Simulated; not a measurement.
Start from ZrSe2 in the CdI2 type structure (space group P-3m1, No. 164; a = 3.6598 Å, c = 5.8412 Å; layered, stacked along the Cartesian z axis; relaxed with 0.1 eV smearing). Axes: x lies along a and z along c of the hexagonal cell.

Level of theory: PBEsol-D3(BJ), PAW, cutoff 420 eV, scalar-relativistic without spin-orbit coupling.

Modification: uniaxial strain ε_zz = +1.50 %, all other strain components held at zero; the atoms relax in the strained cell.

Predict the stress tensor and what it implies for the stiffness.

Stress of the strained cell less that of the base (GPa, compression positive):
```
   -0.2     0.0     0.0
    0.0    -0.2     0.0
    0.0     0.0    -1.1
```

Then −Δσ_ii/ε with ε = 0.0150 gives secant stiffness values (nonlinear terms included at this strain): C33 ≈ 73 GPa.

No phonon test of stability was made. The final runs are not spin-polarised.
